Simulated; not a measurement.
## Point defects in GaN

Start from an 8-atom supercell of GaN in the wurtzite structure (space group P6_3mc, No. 186; a = 3.1833 Å, c = 5.1839 Å) at its relaxed geometry.

One neutral defect a cell, atoms relaxed at fixed cell.

All numbers come from plane-wave PAW DFT at the r2SCAN level (unnamed code 500 eV), spin-orbit coupling left out, earlier PAW set.

| case | pressure | largest displacement of a host atom from its site in the perfect cell |
|---|---|---|
| perfect supercell | 0.0 GPa | – |
| As on a Ga site, symmetric start | 7.9 GPa | 0.96 Å |
| As on a N site, symmetric start | 41.0 GPa | 0.42 Å |
| Ga on a N site (antisite), symmetric start | 36.8 GPa | 0.52 Å |
| N on a Ga site (antisite) | ? | ? |
| N interstitial (started 1.95 Å from the nearest host atom), symmetric start | 18.3 GPa | 0.20 Å |

### Question
Some entries are withheld; estimate them.

### Answer

- N on a Ga site (antisite), pressure: 10.7 GPa
- N on a Ga site (antisite), largest displacement of a host atom from its site in the perfect cell: 0.55 Å

Other magnetic orders, which the real material may have, were not ruled out. In so small a cell the defect repeats every few ångströms: this is an ordered compound, not a dilute defect. The mesh was chosen for an insulator and is coarse for the gapless case. Defects with a symmetric start kept the site's symmetry and may sit on a saddle; the others started slightly shaken. Seeded moments were not kept for As on a Ga site, As on a N site, Ga on a N site (antisite) and N on a Ga site (antisite) and more.
